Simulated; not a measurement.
GeS, thickness series

The parent structure is GeS in the GeS type structure (space group Pnma, No. 62; a = 10.661 Å, b = 3.681 Å, c = 4.356 Å; layered, stacked along the Cartesian x axis).

Free-standing slabs (4 atom(s) a layer) normal to the stacking axis with 15 Å of vacuum; in-plane cell relaxed.

All numbers come from PBE-D3(BJ)/PAW, without spin-orbit coupling.

Notes on the quantities. excess energy per area of both faces: slab less bulk energy over the cell's area: twice a surface energy.

| case | gap character | excess energy per area of both faces | band gap | thickness between the outermost nuclei | in-plane lattice parameter a |
|---|---|---|---|---|---|
| base | – | – | 1.24 eV | – | 3.681 Å |
| 1 layer | indirect, k = (0, 3/8, 0) in the run's primitive reciprocal basis → Γ–X (82 % along) | 0.57 J/m² | 1.59 eV | 2.56 Å | 3.686 Å |
| 2 layers | direct at Γ | 0.58 J/m² | 1.52 eV | 7.92 Å | 3.676 Å |
| 3 layers | direct at Γ | 0.58 J/m² | 1.43 eV | 13.25 Å | 3.676 Å |

The excess energy carries the mismatch between the slab's and the bulk's meshes. Whether these cells are dynamically stable was not tested. The D3 term's C6 switches between coordination references near this geometry, which can add small steps to energies. Labels are those of the standard path for the cell's own space group.
